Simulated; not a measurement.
Consider this model of amorphous Ti23O46 on rock-salt TiN (001). The frame is taken from a snapshot of dynamics held at 1170 K (mean kinetic temperature of the stretch 1174 K), run with the CHGNet potential and a short-range wall. O and N atoms were pushed apart under 1.9 Å during the dynamics, to hinder bonds among them. The film was packed at a set density and make-up, and crystal atoms are held in the hot stages. The stretch lasted under a few ps.

```
Ti59N36O46
1.0
    9.00904     0.00000     0.00000
    0.00000     9.00904     0.00000
    0.00000     0.00000    19.39393
N Ti O
36 59 46
Cartesian
  8.82857   0.01867   0.31401
  8.79483   2.75608   0.18973
  8.71151   6.01608   0.39711
  2.68250   8.82184   0.46511
  2.71862   2.89024   0.26857
  2.84810   5.89817   0.49309
  5.72678   8.66755   0.13430
  5.88191   2.86514   0.54146
  5.81716   5.78011   0.04965
  1.15813   1.65764   2.20131
  1.36907   4.52934   2.21230
  1.33844   7.43207   2.13770
  4.55993   1.67342   2.37861
  4.33215   4.42246   2.49747
  4.27699   7.52829   2.33635
  7.40791   1.46824   2.37580
  7.45520   4.51107   2.47542
  7.57675   7.48632   2.43485
  8.93645   0.07661   4.76135
  8.67507   3.11415   4.73914
  0.00519   6.16962   4.66595
  2.66397   0.08027   4.49125
  3.01437   3.00708   4.48527
  2.73902   5.92800   4.49495
  6.02805   8.90183   4.80368
  5.93380   3.11303   4.53418
  5.88965   6.20584   4.48558
  1.18203   1.78274   6.54018
  1.22507   4.53542   6.68893
  1.48318   7.52957   6.71701
  4.45752   1.29106   6.50862
  4.40019   4.67907   6.80876
  4.43708   7.44345   6.59167
  7.33804   1.59444   6.82242
  7.28408   4.74077   6.81706
  7.40077   7.59204   6.85029
  1.29327   1.29587   0.15633
  1.23579   4.41768   0.35844
  1.16517   7.26012   0.06512
  4.12418   1.32589   0.39335
  4.22235   4.18902   0.32083
  4.20315   7.31949   0.16080
  7.32159   1.34933   0.11359
  7.27000   4.30480   0.35908
  7.21765   7.32386   0.20420
  8.94300   9.00418   2.36077
  8.87894   3.10849   2.45525
  8.89916   5.99543   2.66381
  2.81498   0.12092   2.38695
  3.05330   2.96447   2.67727
  2.99187   5.93292   2.46846
  5.85105   0.13091   2.14522
  5.92228   2.95540   2.53956
  5.86843   6.13882   2.47393
  1.30568   1.43624   4.52718
  1.37628   4.52352   4.63240
  1.49400   7.46323   4.62991
  4.45604   1.44242   4.76092
  4.45940   4.49928   4.76069
  4.16397   7.56596   4.58226
  7.20589   1.65138   4.67074
  7.42331   4.66446   4.53770
  7.40182   7.60760   4.77401
  8.81214   0.09438   6.91818
  8.88895   3.06883   7.18417
  8.87733   5.89333   6.82948
  2.87070   0.12745   6.39978
  2.76597   3.07534   6.68868
  2.82579   6.08882   6.55482
  5.94566   8.85661   6.98595
  5.73206   3.13251   6.94689
  5.80145   6.10496   6.79792
  8.79573   1.09116  11.92420
  5.64528   8.89996  10.75295
  7.10023   8.08103  14.05373
  4.76709   3.02332  11.94722
  2.67059   6.12783  11.26250
  5.86788   5.57344  17.38264
  8.72395   6.87825  10.50282
  8.99761   3.15013  17.46681
  2.77656   2.74282  17.43926
  4.16031   7.20957  15.78259
  8.59161   8.22403  17.37062
  3.65030   1.94429  14.47697
  4.05858   4.72107   8.93926
  7.07520   2.52719  14.60547
  1.54852   0.31326  15.56770
  1.29348   6.79528  13.72278
  5.97303   6.17069  10.39990
  8.17415   4.86506  12.88831
  1.55280   1.86041   9.20752
  7.04162   1.79057   8.93715
  1.68266   7.76372   8.61412
  1.48647   3.34891  13.88346
  5.46138   0.48581  17.02417
  5.72277   8.49690  15.39855
  2.29376   7.29900  15.47969
  7.04736   7.62466  10.03262
  7.03905   5.26223  11.58483
  1.87050   1.28351  14.02263
  4.70142   1.32080  11.47405
  3.07135   3.28243  13.06998
  7.39673   0.77319  17.45803
  6.88766   4.15819  14.14138
  4.30828   4.65859  10.81731
  0.23416   0.43224   8.76644
  7.32577   6.88364  17.71310
  4.98388   5.56858  15.78625
  7.82314   0.87458  13.67278
  0.31373   8.16935  12.39695
  4.60293   4.19469  17.92329
  3.67763   0.32429  15.56987
  2.95731   6.97999  12.92344
  5.35606   2.19970  13.66310
  2.97744   3.10463   8.87974
  5.69491   3.01896   8.93387
  6.15197   7.82452  12.54188
  3.00044   3.36787  15.52917
  1.78806   7.49467  10.51690
  0.90907   5.61297  11.78773
  1.43774   4.22708  17.51840
  4.03380   1.31420  17.75670
  1.31045   5.02967  14.56523
  5.93763   0.07948   8.81650
  7.20357   1.29397  10.93897
  1.21684   7.66580  17.42099
  8.89226   2.98788   9.03255
  4.44234   7.51212  17.49154
  8.90417   2.97741  12.52679
  1.49673   1.24621  17.47242
  2.93751   6.20899   8.79833
  8.91392   2.58112  15.60158
  5.64824   5.80181   8.77259
  1.22079   1.38246  10.84212
  8.23394   6.52609  13.96171
  2.61681   0.21045   8.21325
  7.22161   4.12033  17.66609
  4.50232   7.30493  10.64678
  0.23016   6.34523   8.73510
  8.77789   8.37211  15.47589
  5.88629   2.02556  15.97240
```

Computed with PBE, scalar-relativistic without spin-orbit coupling (plane waves to 420 eV, PAW). Sampling: a 2×2×1 Γ-centred mesh; Fermi-Dirac width 0.1 eV; no spin polarisation.

Problem. What static pressure (without the ions' kinetic part) does the frame have on this sampling and cutoff?

Solution. 1.17 GPa

Problem. Give the forces on the atoms.

Solution. 
| atom | Fx | Fy | Fz |
|---|---|---|---|
| N1 | -0.64 | -2.53 | -0.98 |
| N2 | -0.03 | 1.87 | -0.99 |
| N3 | 1.34 | -2.05 | -0.35 |
| N4 | 0.86 | 0.60 | -1.95 |
| N5 | 0.57 | -0.30 | -0.58 |
| N6 | -0.69 | -0.52 | -2.18 |
| N7 | 0.20 | 2.65 | 0.41 |
| N8 | -0.37 | 0.04 | -1.50 |
| N9 | -0.64 | 0.81 | 1.99 |
| N10 | 2.65 | -1.96 | 2.24 |
| N11 | 0.19 | -0.59 | 3.40 |
| N12 | -0.06 | 0.79 | 2.57 |
| N13 | -2.96 | -3.36 | 0.95 |
| N14 | 1.38 | 1.30 | -0.15 |
| N15 | 1.13 | 0.07 | 0.38 |
| N16 | -0.43 | 0.05 | 0.80 |
| N17 | -1.55 | 0.72 | -0.31 |
| N18 | -2.78 | 0.59 | 0.14 |
| N19 | -1.17 | -0.48 | -0.95 |
| N20 | 1.53 | -0.31 | -1.42 |
| N21 | -1.98 | -1.90 | 0.66 |
| N22 | 2.78 | -0.41 | -1.44 |
| N23 | -1.44 | -0.06 | 3.81 |
| N24 | 2.66 | 0.56 | 0.85 |
| N25 | -1.73 | 2.07 | -1.40 |
| N26 | -1.19 | -0.09 | 2.44 |
| N27 | -0.39 | -1.41 | 1.29 |
| N28 | 1.62 | -1.67 | 0.96 |
| N29 | 1.63 | -0.43 | 0.58 |
| N30 | -1.57 | 0.55 | -1.84 |
| N31 | -0.47 | 2.18 | 3.53 |
| N32 | -1.73 | -1.51 | 0.12 |
| N33 | -1.37 | 1.84 | 0.30 |
| N34 | -0.41 | 0.04 | 1.13 |
| N35 | 0.77 | -1.86 | -0.43 |
| N36 | 0.42 | -0.58 | -0.57 |
| Ti37 | 0.59 | 1.04 | 0.48 |
| Ti38 | 0.36 | 0.40 | -1.11 |
| Ti39 | 1.56 | 0.86 | 1.01 |
| Ti40 | 1.69 | 0.06 | -1.36 |
| Ti41 | 1.44 | 1.34 | -1.00 |
| Ti42 | 0.20 | 0.55 | 0.86 |
| Ti43 | -0.62 | 0.37 | 0.03 |
| Ti44 | 0.50 | 0.72 | -0.87 |
| Ti45 | 0.53 | -0.43 | 1.72 |
| Ti46 | -1.05 | -0.75 | 0.02 |
| Ti47 | -0.72 | -1.62 | -0.03 |
| Ti48 | 0.27 | 0.69 | -2.62 |
| Ti49 | 0.12 | -1.55 | 0.83 |
| Ti50 | -2.18 | -0.24 | -3.68 |
| Ti51 | -1.78 | 0.72 | -0.55 |
| Ti52 | 0.23 | -1.91 | 1.81 |
| Ti53 | 1.01 | 1.56 | -0.93 |
| Ti54 | 0.93 | -0.94 | -0.29 |
| Ti55 | -1.34 | 2.21 | 0.11 |
| Ti56 | -1.33 | -0.79 | -0.82 |
| Ti57 | -2.09 | 1.28 | -0.40 |
| Ti58 | 0.36 | 0.55 | -4.60 |
| Ti59 | -0.12 | 0.59 | -1.73 |
| Ti60 | 2.26 | -0.41 | -1.39 |
| Ti61 | 2.64 | -0.95 | 0.52 |
| Ti62 | -0.13 | -0.83 | 0.93 |
| Ti63 | 0.70 | 0.14 | -1.55 |
| Ti64 | 0.16 | 0.69 | -1.46 |
| Ti65 | -1.26 | 1.07 | -2.43 |
| Ti66 | -0.79 | 1.75 | -0.34 |
| Ti67 | -0.07 | -0.92 | 2.27 |
| Ti68 | 0.44 | 1.08 | -0.60 |
| Ti69 | 1.41 | -1.24 | 1.52 |
| Ti70 | -1.14 | 1.60 | -0.83 |
| Ti71 | 1.78 | -0.54 | -1.63 |
| Ti72 | 1.21 | -0.75 | -0.67 |
| Ti73 | -1.33 | -1.35 | 2.01 |
| Ti74 | -0.14 | -0.99 | 0.83 |
| Ti75 | 0.74 | 1.29 | -1.24 |
| Ti76 | -1.02 | -1.05 | 1.76 |
| Ti77 | 1.22 | 1.84 | 0.61 |
| Ti78 | 0.75 | -2.30 | 1.51 |
| Ti79 | 2.37 | 0.30 | 0.86 |
| Ti80 | -2.69 | -0.25 | -1.49 |
| Ti81 | 2.04 | 1.33 | -0.18 |
| Ti82 | -1.18 | 1.25 | -1.95 |
| Ti83 | -2.03 | 0.94 | -1.52 |
| Ti84 | 2.05 | 0.21 | 1.36 |
| Ti85 | -0.65 | -1.24 | -2.38 |
| Ti86 | 0.16 | -3.78 | 1.94 |
| Ti87 | 0.41 | -1.80 | 1.30 |
| Ti88 | -0.22 | 0.35 | 1.31 |
| Ti89 | -2.38 | 1.45 | 2.95 |
| Ti90 | 0.17 | 0.05 | 1.65 |
| Ti91 | -0.21 | -0.60 | -0.97 |
| Ti92 | 0.62 | -0.63 | 0.50 |
| Ti93 | 0.21 | -1.23 | 1.71 |
| Ti94 | -1.31 | -0.13 | 1.70 |
| Ti95 | 1.45 | 1.31 | -1.66 |
| O96 | 1.80 | -2.77 | -0.88 |
| O97 | -0.33 | 0.49 | -2.37 |
| O98 | 2.45 | -0.97 | 1.39 |
| O99 | 1.15 | -0.75 | -0.46 |
| O100 | -0.51 | -0.08 | 0.23 |
| O101 | -1.10 | 0.38 | -1.32 |
| O102 | 1.59 | 0.30 | -2.93 |
| O103 | -0.34 | 0.46 | 1.74 |
| O104 | 0.95 | 2.45 | -1.35 |
| O105 | -0.37 | 0.26 | 1.27 |
| O106 | -0.78 | -1.74 | -0.58 |
| O107 | -0.17 | 0.60 | -1.73 |
| O108 | 0.08 | 1.17 | -0.80 |
| O109 | -1.08 | 0.28 | -0.07 |
| O110 | -0.90 | 0.92 | -0.70 |
| O111 | -1.60 | -0.34 | -0.61 |
| O112 | -2.03 | 1.06 | -0.51 |
| O113 | -0.52 | -1.28 | -1.01 |
| O114 | -0.51 | 0.70 | -1.53 |
| O115 | -1.13 | -0.34 | -0.62 |
| O116 | 0.27 | 0.22 | -0.20 |
| O117 | 0.64 | 1.04 | 0.56 |
| O118 | -0.08 | -2.45 | 0.89 |
| O119 | -0.93 | 0.74 | -0.37 |
| O120 | -0.72 | -0.81 | 0.62 |
| O121 | -0.72 | -0.50 | 0.95 |
| O122 | 0.07 | 1.10 | 1.34 |
| O123 | -1.07 | 0.08 | -2.18 |
| O124 | -0.93 | 1.89 | 0.77 |
| O125 | 0.90 | -0.31 | -0.65 |
| O126 | 0.83 | -0.64 | 3.12 |
| O127 | 0.10 | -0.72 | -0.18 |
| O128 | 0.27 | -0.41 | 1.30 |
| O129 | 0.79 | 1.39 | 1.61 |
| O130 | -1.04 | 1.34 | -0.96 |
| O131 | 0.12 | -1.23 | -0.61 |
| O132 | -0.17 | 0.60 | 0.14 |
| O133 | 0.58 | -0.61 | -2.67 |
| O134 | 1.45 | 0.52 | 0.67 |
| O135 | -0.47 | -1.60 | -0.96 |
| O136 | 1.20 | 2.22 | 3.64 |
| O137 | 1.29 | 0.61 | -0.17 |
| O138 | 0.19 | 0.70 | 0.29 |
| O139 | -1.36 | 0.07 | 1.63 |
| O140 | 1.16 | 0.91 | 0.59 |
| O141 | 0.03 | 0.03 | 0.34 |
(forces in eV/Å)
